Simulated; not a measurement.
Input:

```
CELL_PARAMETERS angstrom
      4.33143     0.00000     0.00000
      2.16571     3.75113     0.00000
      2.16571    -1.25038     3.38597
ATOMIC_POSITIONS crystal
  Pb 0.00000 0.00000 0.00000
  F  0.49464 0.25268 0.75805
  F  0.50536 0.74732 0.24195
```

No spin polarisation.

All numbers come from PBE/PAW, no SOC. Settings: 10×10×10 k-points, 0.05 eV Fermi–Dirac smearing.

### Question
Predict the pressure, band gap, electron mass and smallest direct gap.

### Answer
- Pressure (mean of the normal stresses, compression positive) = -1.13 GPa
- Band gap = 4.41 eV
- Electron mass = 2.3 mₑ along k, 0.51 mₑ across (at X)
- Smallest direct gap = 4.56 eV

With Pb present, leaving out spin-orbit coupling can change the band edges. The cells carry an imposed strain or load. Effective masses come from finite differences of ±0.01 Å⁻¹. Along k means along the line from Γ to the band edge. Stability against distortions was not tested. The cell was made from PbF2 in the fluorite structure (space group Fm-3m, No. 225) by this change: biaxial strain +2.08 %, plane normal [111], relaxed out of plane.
